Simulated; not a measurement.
# ZnGaNO (model structure, started from the AlSiCN type, P3m1, No. 156, 4 atoms in the cell)

The numbers are results of dielectric-dependent PBEsol hybrid (plane waves, PAW), not measurements.

Numerical settings: plane-wave cutoff 460 eV, 9×9×6 k mesh (along the axes of the cell as run), Fermi–Dirac smearing 0.01 eV, exact-exchange fraction 0.185 as found, scalar-relativistic PAW data made under PBE.

Cell (relaxed with PBEsol):

Space group P3m1 (No. 156); a = 3.1956 Å, b = 3.1956 Å, c = 5.2201 Å, α = 90.00°, β = 90.00°, γ = 120.00°

```
atom  site  symmetry       x       y       z
----  ----  --------  ------  ------  ------
Ga      1b       3m.  0.3333  0.6667  0.5074
Zn      1c       3m.  0.6667  0.3333  0.9911
O       1b       3m.  0.3333  0.6667  0.1384
N       1c       3m.  0.6667  0.3333  0.6131
```

```
Item                            Value
--------  ---------------------------
band gap  2.74 eV (on the SCF k mesh)
```

Note: the relaxation could raise the start's symmetry but not lower it, so the cell can be a saddle point; cell and atoms aren't relaxed at this level (largest force component 0.12 eV/Å, pressure -2.8 GPa).

Spin–orbit coupling is not included.

Computed values are for the static lattice.

The result took around 14 core-minutes (rough).

A model structure was made by putting elements into a prototype or built by hand; it is no filed structure, need not be a known phase, and can be a saddle point held by its symmetry.

The program is a quantum-chemistry and plane-wave code.
